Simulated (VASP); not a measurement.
## SiC: transverse stress against strain

SiC (zinc blende, F-43m, 10.326 Å³/atom and stress up to 0.17 GPa in the relaxed cell, cube axes along x, y and z) under an equal strain ε along x and y, with z held. r2SCAN in VASP (plane waves, PAW), 600 eV, 12×12×12 Γ-centred mesh, Gaussian smearing 0.05 eV; ions are relaxed, or left where forces stay under 0.02 eV/Å, within the symmetry of each cell. Stress is positive for a compressed cell.

Here s stands for strain and y for stress zz.

```
strain (%)  stress zz (GPa)
----------  ---------------
-1.50                  4.14
-1.00                  2.63
-0.50                  1.19
0.00                  -0.17
0.50                  -1.47
1.00                  -2.70
1.50                  -3.88
3.00                      ?
```

### Question
Using a straight line, estimate the missing y at s = 3.00 from the other rows, showing the fit.

### Answer
Means: s 0, y -0.037. About the means, the sum of products is -18.690 and the sum of squares of s is 7.0000; the slope is their ratio. Least squares gives y = -0.037 - 2.6700·s. Residuals (row less fit): 0.172, -0.003, -0.108, -0.133, -0.098, 0.007, 0.162; standard error 0.138 (degrees of freedom: 5). The slope gives the elastic constant 2C12 = 267 ± 5 GPa (± standard error of the fit, which holds the terms cut off). At the withheld row, y = -0.037 - 2.6700 × 3.0 = -8.047 GPa. The calculation gives -7.04 GPa, 1.007 GPa above the prediction (9.0 % of the range of y, the withheld row included). The row lies outside the fitted rows, so this is an extrapolation. From the scatter of the fitted rows alone, a prediction at this place has a standard error of 0.215 GPa, so the miss is 4.7 times that.

A polynomial of degree 2 through the 12 other runs of the series gives -6.98 there, so most of the miss is curvature that the fit leaves out. Rows are the converged runs of the series near zero and its far end, less any whose ions stayed unrelaxed beside relaxed ones; series whose fitted rows scatter by over a few per cent of the range, as at a crossing or softening among them, aren't shown in this form. Most that stay on the fit to the last digits aren't either.
